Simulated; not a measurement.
Ti: response to strain

Take Ti in the hcp (Mg type) structure (space group P6_3/mmc, No. 194; a = 2.936 Å, c = 4.640 Å; relaxed with 0.1 eV smearing) as the base. Axes: x lies along a and z along c of the hexagonal cell.

Strains are applied to the cell and any free atomic positions relax.

Method: r2SCAN (PAW; 500 eV plane waves; spin-orbit coupling left out).

Candidates:
(a) uniaxial strain ε_xx = +3.00 %
(b) uniaxial strain ε_xx = +1.00 %
(c) uniaxial strain ε_xx = +2.00 %
(d) uniaxial strain ε_xx = +0.50 %

Notes on the quantities. energy relative to the base: free energy F.

Question: Order them by energy relative to the base, lowest first.

Answer: (d) uniaxial strain ε_xx = +0.50 % (+0.2 meV/atom), (b) uniaxial strain ε_xx = +1.00 % (+0.9 meV/atom), (c) uniaxial strain ε_xx = +2.00 % (+3.7 meV/atom), (a) uniaxial strain ε_xx = +3.00 % (+8.1 meV/atom)

Stability against distortions was not tested. All final runs are without spin polarisation.
